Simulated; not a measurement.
Consider a (001) superlattice of 1 double layers of MgS and 15 of ZnSe (both in the zinc blende type), in-plane lattice that of Ge; the cell holds Mg1S1Zn15Se15; its two interfaces are unlike, and offsets are their mean (MgS held in this type, which need not be the stable form).

Level of theory: PBE (plane waves to 420 eV, PAW). No spin–orbit coupling; PBE gaps are too small against experiment. Its k-point mesh 6×6×1, Fermi–Dirac width 0.01 eV.

### Question
Predict its period and gap.

### Answer
```
Property                                                                                Result
-----------------------------------------------------------------------  ---------------------
period                                                                                 45.51 Å
in-plane lattice vector                                                                4.078 Å
strain of bulk MgS held on this lattice, in plane and along the normal   +1.20 %, then -1.73 %
strain of bulk ZnSe held on this lattice, in plane and along the normal  +0.59 %, then -0.68 %
PBE gap of the superlattice over the mesh and listed points off it                     1.20 eV
```
